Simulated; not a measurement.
The reference is AlN in the zinc blende structure (space group F-43m, No. 216; a = 4.3777 Å). Axes: x, y, z lie along the cube axes.

Level of theory: PBEsol, spin-orbit coupling left out.

It is then changed as follows: uniaxial strain ε_zz = +2.50 %, all other strain components held at zero, atoms relaxed at fixed cell.

### Question
Predict the stress tensor and what it implies for the stiffness.

### Answer
Stress of the strained cell less that of the base (GPa, compression positive):
```
  -3.59    0.00    0.00
   0.00   -3.59    0.00
   0.00    0.00   -7.09
```

Then −Δσ_ii/ε with ε = 0.0250 gives secant stiffness values (nonlinear terms included at this strain): C33 ≈ 284 GPa, C13 ≈ 144 GPa and C23 ≈ 144 GPa.

As a check, the harmonic strain energy −½ V₀ Δσ:ε is 5.8 meV/atom; the computed energy rise is 5.8 meV/atom.

No phonon test of stability was made. This is not the structure that AlN has at room temperature and ambient pressure.
